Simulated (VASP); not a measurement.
## CaO: stress against strain

CaO (rock salt, Fm-3m, 13.618 Å³/atom and stress up to 0.09 GPa in the relaxed cell, cube axes along x, y and z) under a strain ε along a cube axis (axis z), the other axes held. PBEsol in VASP (plane waves, PAW), 600 eV, 12×12×12 Γ-centred mesh, Gaussian smearing 0.05 eV; ions are relaxed, or left where forces stay under 0.02 eV/Å, within the symmetry of each cell. Stress is positive for a compressed cell.

Here s stands for strain and y for stress zz.

```
strain (%)  stress zz (GPa)
----------  ---------------
-1.50                  3.70
-1.00                  2.36
-0.50                  1.09
0.00                  -0.09
0.50                  -1.20
1.00                  -2.23
1.50                  -3.20
3.00                      ?
```

Fit y of the 7 rows that show it with a straight line. Means: s 0, y 0.061. About the means, the sum of products is -16.085 and the sum of squares of s is 7.0000; the slope is their ratio. Least squares gives y = 0.061 - 2.2979·s. Residuals (row less fit): 0.192, 0.001, -0.120, -0.151, -0.112, 0.007, 0.186; standard error 0.156 (degrees of freedom: 5). The slope gives the elastic constant C11 = 230 ± 6 GPa (± standard error of the fit, which holds the terms cut off).

Q: Estimate the missing y (s = 3.00); what did the run itself give?

A: y = 0.061 - 2.2979 × 3.0 = -6.833 GPa. The calculation gives -5.75 GPa, 1.083 GPa above the prediction (11.5 % of the range of y in the table). The row lies outside the fitted rows, so this is an extrapolation. From the scatter of the fitted rows alone, a prediction at this place has a standard error of 0.243 GPa, so the miss is 4.5 times that.

A polynomial of degree 2 through the 12 other runs of the series gives -5.66 there, so most of the miss is curvature that the fit leaves out. Rows are the converged runs of the series near zero and its far end, less any whose ions stayed unrelaxed beside relaxed ones; series whose fitted rows scatter by over a few per cent of the range, as at a crossing or softening among them, aren't shown in this form. Most that stay on the fit to the last digits aren't either.
